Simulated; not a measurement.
# A 2x1 cell of the 1x1 (110) surface of zinc-blende InP (cut with top plane In + P), relaxed from a rattled start

Calculation: PBE (plane waves to 420 eV, PAW).

Slab: 20 atoms, 8.9 Å thick at the start (thin: gaps and levels are the slab's own); k 3x4x1, smearing 0.01 eV, dipole-corrected; 8 atoms held, the rest relaxed; no symmetry held; no spin, no spin-orbit, no U.

energy released by relaxation (set by the random rattle, which put atoms up to 0.16 Å from where they end): 0.41 eV
energy gained against the symmetric clean supercell: 0.000 eV
cost: roughly 7 core-minutes
